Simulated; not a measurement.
Surface energy of the (30-31) surface of hcp Zn in its 1x1 cell, outermost plane spacing 0.38 Å in the ideal cut, worked from total energies, which count from the potentials' own zero.

Computed with PBE (plane waves to 420 eV, PAW).

Model: 28-atom slab, 10.2 Å thick at the start (thin: gaps and levels are the slab's own), 14x3x1 mesh, Fermi-Dirac 0.1 eV, dipole correction, all atoms relaxed, which rebuilt the slab: atoms moved by up to 1.26 Å, and those near its middle shifted markedly too; held to the part of the start's symmetry that mesh and held atoms allow; no spin, no spin-orbit, no U.

```tsv
quantity	value
slab, Zn28	-92930.9057 eV
bulk cell, Zn2, on the slab's in-plane mesh	-6638.0556 eV
area of one face	40.623 Å²
```

**Question.** What surface energy follows, as the mean over the slab's two faces?

**Answer.** the slab holds N = 14 bulk cells, so E(slab) − N·E(bulk) = 1.873 eV. Divided by 2A = 81.25 Å² this is 23.1 meV/Å², and with 1 eV/Å² = 16.02 J/m², γ = 0.37 J/m². This belongs to the rebuilt thin slab, not to a nearly ideal (30-31) face on bulk Zn: before relaxation the same slab gives 0.84 J/m².
